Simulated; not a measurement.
Start from Ru in the hcp (Mg type) structure (space group P6_3/mmc, No. 194; a = 2.6915 Å, c = 4.2492 Å; relaxed with 0.1 eV smearing). Axes: x lies along a and z along c of the hexagonal cell.

Calculations: DFT with PBEsol, PAW potentials and a 420 eV plane-wave cutoff, no spin-orbit coupling, earlier PAW set.

Perturbation: uniaxial strain ε_zz = +3.77 %, all other strain components held at zero, atoms relaxed at fixed cell.

Q: Predict the stress tensor and what it implies for the stiffness.

A: Stress of the strained cell less that of the base (GPa, compression positive):
```
   -6.0     0.0     0.0
    0.0    -6.0     0.0
    0.0     0.0   -23.1
```

Then −Δσ_ii/ε with ε = 0.0377 gives secant stiffness values (nonlinear terms included at this strain): C33 ≈ 612 GPa, C13 ≈ 159 GPa and C23 ≈ 159 GPa.

As a check, the harmonic strain energy −½ V₀ Δσ:ε is 36 meV/atom; the computed energy rise is 38 meV/atom.

Whether these cells are dynamically stable was not tested. All final runs are without spin polarisation.
